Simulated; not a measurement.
BeTe: response to strain

Take BeTe in the zinc blende structure (space group F-43m, No. 216; a = 5.604 Å) as the base. Axes: x, y, z lie along the cube axes.

Strains are applied to the cell and any free atomic positions relax.

Method: PBEsol, PAW, 420 eV (no SOC).

Notes on the quantities. pressure: mean of the normal stresses, compression positive; energy relative to the base: free energy F.

```csv
case,pressure,smallest direct gap,energy relative to the base
base,0.1 kbar,3.61 eV,0 meV/atom
tensor shear ε_xy = +1.43 %,0.3 kbar,3.35 eV,+2.8 meV/atom
tensor shear ε_xy = +1.71 %,0.5 kbar,3.29 eV,+4.1 meV/atom
tensor shear ε_xy = +0.29 %,0.1 kbar,3.56 eV,+0.1 meV/atom
tensor shear ε_xy = +0.57 %,0.1 kbar,3.51 eV,+0.4 meV/atom
tensor shear ε_xy = +2.00 %,0.6 kbar,3.22 eV,+5.6 meV/atom
tensor shear ε_xy = +1.14 %,0.2 kbar,(withheld),(withheld)
tensor shear ε_xy = +0.86 %,0.2 kbar,3.45 eV,+1.0 meV/atom
```

### Question
What belongs in the blanks?

### Answer

- tensor shear ε_xy = +1.14 %, smallest direct gap: 3.40 eV
- tensor shear ε_xy = +1.14 %, energy relative to the base: +1.8 meV/atom

With Te present, leaving out spin-orbit coupling can change the band edges. No phonon test of stability was made.
